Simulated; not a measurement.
Start from C in the diamond structure (space group Fd-3m, No. 227; a = 3.5716 Å). Axes: x, y, z lie along the cube axes.

(Cell as relaxed with PBE.)

Levels (PAW, earlier PAW set): PBE (420 eV, no spin-orbit coupling); r2SCAN (500 eV, no spin-orbit coupling).

Each level relaxes its own structure.

| base | PBE | r2SCAN |
|---|---|---|
| volume per atom | 5.70 Å³ | 5.64 Å³ |
| lattice parameter a | 3.572 Å | 3.560 Å |
| band gap | 4.13 eV | 4.36 eV |

One thing is altered: biaxial strain +2.46 %, plane normal [110], relaxed out of plane (Cartesian); in-plane vectors clamped, the third vector and the atoms free.

| quantity | PBE | r2SCAN |
|---|---|---|
| band gap | 3.85 eV | 4.08 eV |
| mean in-plane stress (compression positive) | -26.8 GPa | -28.1 GPa |
| smallest direct gap | 4.93 eV | 5.22 eV |

PBE's band gap lies 0.23 eV below r2SCAN's; PBE's in-plane stress lies 1.22 GPa above r2SCAN's; PBE's smallest direct gap lies 0.29 eV below r2SCAN's. Neither level is exact; r2SCAN is the comparison here, not a measurement.

A biaxial case was relaxed in a doubled cell and then solved in the primitive one. Stability against distortions was not tested.
